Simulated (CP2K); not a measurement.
**Short convergence ladders for the (001) slab of YSF (cut from a parent of space group no. 129; 6 atoms in the cell)**

```yaml
crystal:
  lattice:
    - [3.79185, 0.00000, 0.00000]
    - [0.00000, 3.79185, 0.00000]
    - [0.00000, 0.00000, 18.86339]
  atoms:
    - { symbol: Y, position: [0.00000, 0.50000, 0.58265] }
    - { symbol: Y, position: [0.50000, 0.00000, 0.41735] }
    - { symbol: S, position: [0.00000, 0.50000, 0.37109] }
    - { symbol: S, position: [0.50000, 0.00000, 0.62891] }
    - { symbol: F, position: [0.00000, 0.00000, 0.50000] }
    - { symbol: F, position: [0.50000, 0.50000, 0.50000] }
```

Base method: PBEsol, GPW, DZVP-MOLOPT-SR-GTH basis, GTH-PBE potentials (GTH_POTENTIALS) (CP2K 2026.2).

Base settings: CUTOFF = 550 Ry; REL_CUTOFF = 50 Ry; SMEAR/METHOD = FERMI_DIRAC; ELECTRONIC_TEMPERATURE = 580.23 K; KPOINTS/SCHEME = MONKHORST-PACK 3 3 1; XC_FUNCTIONAL = PBE:PBESOL; Y/BASIS_SET = DZVP-MOLOPT-SR-GTH-q11; Y/POTENTIAL = GTH-PBE-q11; S/BASIS_SET = DZVP-MOLOPT-SR-GTH-q6; S/POTENTIAL = GTH-PBE-q6.

Core times come from one kind of shared machine, to one figure; runs under 30 s give none.

**The vacuum**

The mesh stays at the base's, so the ladder's end is converged at best in this setting alone.

Only quantities that move along the ladder and can be compared are tabulated; forces are left out, as grid noise moves with the cell; the gap is left out on so coarse a mesh.

```csv
vacuum between outermost atoms (Å),free energy less the last step's (meV/atom),core time / last (rough)
3.0,-60.08,0.8
4.0,-11.45,1.0
5.0,-3.40,0.6
6.0,-0.62,0.5
7.0,0.11,0.7
8.0,0.13,0.9
10.0,0.06,0.6
12.0,0.00,0.9
14.0,0.01,1.0
20.0,0.04,0.7
30.0,0.00,1
```

Smallest vacuum between outermost atoms (Å) that holds the free energy within 5 meV/atom of the last step, with all finer ones: 5.0; the step before is off by 11 meV/atom.

**The k-point mesh**

Moved along: GAMMA_CENTERED.

Only quantities that move along the ladder and can be compared are tabulated.

| KPOINTS/SCHEME | free energy less the last step's (meV/atom) | largest difference of a force vector from the last step's (eV/Å) | gap on the mesh (eV) |
|---|---|---|---|
| MONKHORST-PACK 2 2 1 | 95.23 | 0.129 | 1.701 |
| MONKHORST-PACK 3 3 1 | 9.64 | 0.025 | 1.795 |
| MONKHORST-PACK 4 4 1 | 2.88 | 0.007 | 1.683 |
| MONKHORST-PACK 5 5 1 | 0.68 | 0.003 | 1.710 |
| MONKHORST-PACK 6 6 1 | 0.22 | 0.001 | 1.668 |
| MONKHORST-PACK 8 8 1 | 0.02 | 0.000 | 1.690 |
| MONKHORST-PACK 9 9 1 | 0.01 | 0.000 | 1.678 |
| MONKHORST-PACK 10 10 1 | 0.00 | 0.000 | 1.666 |
| MONKHORST-PACK 12 12 1 | 0.00 | 0.000 | 1.669 |
| MONKHORST-PACK 14 14 1 | 0.00 | 0.000 | 1.670 |
| MONKHORST-PACK 16 16 1 | 0.00 | 0.000 | 1.666 |

Coarsest KPOINTS/SCHEME that holds the free energy within 5 meV/atom of the last step, with all finer ones: MONKHORST-PACK 4 4 1; the step before is off by 9.6 meV/atom.

Coarsest KPOINTS/SCHEME that holds the forces within 0.005 eV/Å of the last step, with all finer ones: MONKHORST-PACK 5 5 1; the step before is off by 0.007 eV/Å.

The gap on the mesh jumps up and down from mesh to mesh; it is no smooth measure of convergence.

**The cutoff of the density grid**

The mesh stays at the base's, so the ladder's end is converged at best in this setting alone.

Only quantities that move along the ladder and can be compared are tabulated; the gap is left out on so coarse a mesh.

| CUTOFF | free energy less the last step's (meV/atom) | core time / last (rough) |
|---|---|---|
| 280 Ry | -9.59 | 0.2 |
| 330 Ry | -6.90 | 0.3 |
| 380 Ry | -2.80 | 0.4 |
| 470 Ry | -1.66 | 0.3 |
| 550 Ry | -1.47 | 0.3 |
| 660 Ry | -1.08 | 0.4 |
| 820 Ry | -0.45 | 0.9 |
| 1100 Ry | 0.00 | 1 |

Coarsest CUTOFF that holds the free energy within 5 meV/atom of the last step, with all finer ones: 380 Ry, at about 0.4 of the last step's time; the step before is off by 6.9 meV/atom.

On the base run: the starting cell comes from a database of computed structures (which also holds hypothetical and non-ambient phases and stackings), without a prior relaxation at this level. The slab is cut from that crystal, and its faces are unrelaxed. Its lattice was rescaled by up to half a per cent. Spin polarisation is off, though cut faces can carry moments; a gap of a slab can lie between surface states. Values carry the incompleteness of an atom-centred basis. The potentials were made for another functional than the one used. Another mesh or the band path of this cell gives a smaller gap, so this value is not converged in the mesh.
